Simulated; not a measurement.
Consider a 20-atom cell of (Ba,Pb)ZrO3 started in the perovskite structure, site fractions Ba 0.750, Pb 0.250, short-range order -0.33 among the nearest mixed sites (0 is random, a negative value favours unlike neighbours), space group Cm at the end. Its start:

```
Ba3PbZr4O12
1.0
    4.24805     4.25953    -0.00654
   -4.24641     4.25789    -0.00754
    0.00100    -0.01409     8.49036
Ba Pb Zr O
3 1 4 12
Direct
  0.00103   0.00203   0.00199
  0.99545   0.99692   0.49750
  0.49580   0.49553   0.00537
  0.44127   0.44026   0.51428
  0.50038   0.99621   0.25040
  0.50146   0.99254   0.75091
  0.99522   0.50151   0.25071
  0.99250   0.50219   0.75054
  0.50143   0.00869   0.99880
  0.49479   0.02795   0.50007
  0.00170   0.49728   0.99907
  0.03058   0.50054   0.49993
  0.24970   0.75780   0.24214
  0.26534   0.74277   0.75215
  0.75613   0.25186   0.24732
  0.74254   0.26551   0.74699
  0.25489   0.25639   0.25356
  0.24865   0.24908   0.74366
  0.75952   0.76090   0.24966
  0.77380   0.77465   0.74882
```

Computed with PBE (plane waves to 420 eV, PAW). Scalar-relativistic, without spin–orbit coupling; with elements this heavy it can move edges by tenths of an eV. Its k-point mesh 4×4×3, Fermi–Dirac width 0.01 eV.

### Question
Predict the alloy's volume, bond lengths and gap.

### Answer
| Item | Result |
|---|---|
| volume per atom | 15.07 Å³ |
| Ba–O bonds | 2.984 Å on average, from 2.792 to 3.201 (36) |
| Ba–Zr bonds | 3.658 Å on average, from 3.632 to 3.689 (24) |
| O–Zr bonds | 2.119 Å on average, from 2.057 to 2.184 (24) |
| Pb–Zr bonds | 3.678 Å on average, from 3.452 to 3.903 (8) |
| check of the structure type | not passed: over a tenth of the atoms count other neighbours than the ideal type within 1.2 times their shortest bond (scaled by covalent radii), so no mixing enthalpy is given |
| PBE gap over the mesh and listed points off it | 3.38 eV |
